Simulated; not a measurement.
**NbN, response to strain**

Take NbN in the rock salt structure (space group Fm-3m, No. 225; a = 4.422 Å; relaxed with 0.1 eV smearing) as the base. Axes: x, y, z lie along the cube axes.

Strains are applied to the cell and any free atomic positions relax; under biaxial strain the out-of-plane vector relaxes too.

Levels (PAW): PBE (420 eV, no SOC); r2SCAN (500 eV, no SOC); PBE+SOC (420 eV, noncollinear with spin-orbit coupling).

Pressures by level, all at the geometries relaxed with PBE:

```tsv
case	PBE	r2SCAN	PBE+SOC
base	0.0 GPa	-2.2 GPa	0.0 GPa
biaxial strain −4.38 %, plane normal [001], relaxed out of plane	27.4 GPa	25.7 GPa	27.4 GPa
biaxial strain +0.55 %, plane normal [001], relaxed out of plane	-2.5 GPa	-4.8 GPa	-2.5 GPa
isotropic strain −0.67 %	6.5 GPa	4.4 GPa	6.5 GPa
isotropic strain +1.58 %	-13.0 GPa	-15.4 GPa	-13.0 GPa
uniaxial strain ε_xx = +1.98 %	-5.5 GPa	-7.8 GPa	-5.5 GPa
```

Single points use the geometry relaxed with PBE. Their cutoffs differ, which shifts pressures a little. Differences between runs with and without spin-orbit coupling are approximate. No phonon test of stability was made. The runs without spin-orbit coupling are not spin-polarised.
